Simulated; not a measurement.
Bond-angle distributions (per cent of the angles at each element, bins of 10°) of a relaxed model of amorphous germanium telluride (Ge$_{27}$Te$_{27}$) at 5.89 g/cm³. Computed with PBE-D3(BJ), scalar-relativistic without spin-orbit coupling, PAW (unnamed code default set, large-core Te) (plane waves to 420 eV).

It comes from a melt-quench run on a machine-learned potential (CHGNet), relaxed afterwards by DFT. The hot cell started wider than the set density and was brought back towards it in steps. It is the lowest in DFT energy of 4 quenches. It is a model cell: composition and starting density were chosen by hand, and all elements were melted together. The geometry includes D3(BJ) dispersion. Its density started from a set value of 5.33 and ended at 5.89 g/cm³. Cooling (nominally 42 K/ps over its main leg) ran many orders faster than in experiment, which tends to leave more defects and strain. Values belong to this one cell and scatter from quench to quench. The volume was free in the relaxation, at fixed shape. Stress components on the final sampling reach 0.9 GPa. On a 2×2×2 Γ-centred mesh force components of up to 0.22 eV/Å stay, since the relaxation ran on one k-point at (1/4, 1/4, 1/4).

Cut-offs for bonds: Ge-Ge 2.82 Å, Ge-Te 3.08 Å, Te-Te 3.31 Å.

| angle (°) | at Ge | at Te |
|---|---|---|
| 50-60 | 0 | 0 |
| 60-70 | 0 | 4 |
| 70-80 | 5 | 12 |
| 80-90 | 22 | 20 |
| 90-100 | 31 | 24 |
| 100-110 | 17 | 8 |
| 110-120 | 12 | 13 |
| 120-130 | 7 | 8 |
| 130-140 | 1 | 4 |
| 140-150 | 2 | 2 |
| 150-160 | 2 | 1 |
| 160-170 | 1 | 1 |
| 170-180 | 0 | 1 |

They go with these counts of neighbours within the cut-offs, cation contacts included: Ge mean 3.5, most often 3; Te mean 3.0, most often 3.
